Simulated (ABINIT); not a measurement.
ABINIT run on As (P-1, 2 atoms in the cell): self-consistent single point.

Method: PBE, PAW (JTH v2.0 PBE PAW) (plane waves; ABINIT 10.0.3).

The change in words: lattice scaled by 0.98. Reference geometry:
```yaml
crystal:
  lattice:
    - [1.87741, 1.08392, 3.70434]
    - [-1.87741, 1.08392, 3.70434]
    - [0.00000, -2.16785, 3.70434]
  atoms:
    - { symbol: As, position: [0.21578, 0.22546, 0.22706] }
    - { symbol: As, position: [0.78422, 0.77454, 0.77294] }
```

Reference input (self-consistent single point, DFT, PBE, plane waves, PAW (JTH v2.0 PBE PAW)): pseudos = [As.GGA_PBE-JTH.xml]; ecut = 20 Ha; pawecutdg = 40 Ha; pawxcdev = 0; occopt = 3; tsmear = 0.00367493 Ha; ngkpt = 7 7 7; nshiftk = 1; shiftk = 0 0 0; potentials = JTH v2.0 PBE PAW; nband = 21; kptopt = 1. This run's input differs from it in these lines:

```diff
@@ -3,7 +3,7 @@
 pseudos "As.GGA_PBE-JTH.xml"
-acell 8.1107939026 8.1107939026 8.1107936608
+acell 7.9485779854 7.9485779854 7.9485772872
 rprim
-         0.4374159628    0.2525421845    0.8630699396
-        -0.4374159628    0.2525421845    0.8630699396
-         0.0000000000   -0.5050843841    0.8630699653
+         0.4374160125    0.2525422951    0.8630698820
+        -0.4374160125    0.2525422951    0.8630698820
+        -0.0000000000   -0.5050843968    0.8630699578
 natom 2
```

The program printed (abridged):

```
--- !BeginCycle
solver: {iscf: 17, nstep: 80, nline: 4, wfoptalg: 10, }
tolerances: {tolvrs: 1.00E-10, }
...

     iter   Etot(hartree)      deltaE(h)  residm     nres2
 ETOT  1  -226.08423443058    -2.261E+02 6.293E+01 2.924E+00
 ETOT  2  -227.74052448643    -1.656E+00 6.143E-02 2.207E+00
 ETOT  3  -227.73811508504     2.409E-03 3.288E-02 8.304E-01
 ETOT  4  -227.73579661994     2.318E-03 6.223E-03 1.782E-02
 ETOT  5  -227.73579968853    -3.069E-06 1.508E-03 2.673E-03
   [... 4 lines left out ...]
 ETOT 10  -227.73581240908     5.401E-10 5.508E-05 4.946E-09
 ETOT 11  -227.73581240916    -7.950E-11 6.129E-05 2.047E-09
 ETOT 12  -227.73581240916     2.700E-12 2.323E-05 2.593E-10
 ETOT 13  -227.73581240917    -4.377E-12 2.591E-05 8.921E-11
 At SCF step   13       nres2   =  8.92E-11 < tolvrs=  1.00E-10 =>converged.

 Cartesian components of stress tensor (hartree/bohr^3)
  sigma(1 1)= -2.84107329E-04  sigma(3 2)= -3.16985055E-05
  sigma(2 2)= -3.18923852E-04  sigma(3 1)= -4.01500023E-05
  sigma(3 3)= -2.05354027E-04  sigma(2 1)=  2.18727831E-05

 ----iterations are completed or convergence reached----

 reduced coordinates (array xred) for    2 atoms
       0.215781000000      0.225457000000      0.227062000000
       0.784219000000      0.774543000000      0.772938000000
 cartesian forces (eV/Angstrom) at end:
    1      0.26208289863981     0.20850764351006     1.10561540596429
    2     -0.26208289863981    -0.20850764351006    -1.10561540596429
 frms,max,avg= 6.6697034E-01 1.1056154E+00   0.000E+00  0.000E+00  0.000E+00 e/A
   [... lines left out ...]
 Fermi (or HOMO) energy (hartree) =   0.24483   Average Vxc (hartree)=  -0.36086
   [... lines left out ...]
'-kT*entropy'       : -2.08884250098998E-04
total_energy        : -2.27735812117394E+02
total_energy_eV     : -6.19700660219526E+03
...

-Cartesian components of stress tensor (GPa)         [Pressure=  7.9278E+00 GPa]
- sigma(1 1)= -8.35872479E+00  sigma(3 2)= -9.32602072E-01
- sigma(2 2)= -9.38306208E+00  sigma(3 1)= -1.18125365E+00
- sigma(3 3)= -6.04172304E+00  sigma(2 1)=  6.43519387E-01

 Calculation completed.
```

The run converged in 13 iterations. Against the reference run the free energy goes up by 43.1 meV/atom, the pressure goes from 2.71 to 7.93 GPa and the largest force goes from 0.671 to 1.155 eV/Å.

The starting cell comes from a database of computed structures (which also holds hypothetical and non-ambient phases and stackings), without a prior relaxation at this level. Its atoms were displaced at random from the sites of space group no. 166. For this run, on top of that: lattice scaled by 0.98. With a pressure of about 8 GPa the cell is away from its equilibrium volume at this level. Forces in this geometry exceed 1 eV/Å.

Cost on one core of a shared machine: roughly 8 min.
